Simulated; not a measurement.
Take Bi₂Te₃ in the Bi2Te3 type structure (space group R-3m, No. 166) as the base.

```xyz
5
Lattice="2.1576 1.2457 9.8730 -2.1576 1.2457 9.8730 0.0000 -2.4914 9.8730" Properties=species:S:1:pos:R:3 pbc="T T T"
Bi     0.0000     0.0000    11.8690
Bi     0.0000     0.0000    17.7501
Te     0.0000     0.0000     0.0000
Te     0.0000     0.0000     6.1430
Te     0.0000     0.0000    23.4762
```

Levels (PAW): PBEsol-D3(BJ) (420 eV, scalar-relativistic without spin-orbit coupling); r2SCAN (500 eV, without spin-orbit coupling); HSE06 (420 eV, spin-orbit coupling left out).

One geometry, relaxed with PBEsol-D3(BJ), under each level:

```csv
level,band gap,lowest conduction level above the VBM at special points
PBEsol-D3(BJ),0.18 eV,Γ 0.18 eV; L 0.43 eV; F 0.63 eV; T 0.88 eV
r2SCAN,0.44 eV,Γ 0.44 eV; L 0.62 eV; F 0.76 eV; T 1.02 eV
HSE06,0.55 eV,Γ 0.55 eV; L 0.77 eV; F 0.93 eV
```

Single points use the geometry relaxed with PBEsol-D3(BJ). Spin-orbit coupling, missing from all three runs, is strong in Bi2Te3: it inverts the band edges at Γ and moves the gap away from Γ, so these gaps and edge positions are not to be set against measurement. Whether these cells are dynamically stable was not tested. The real material is a narrow-gap semiconductor.
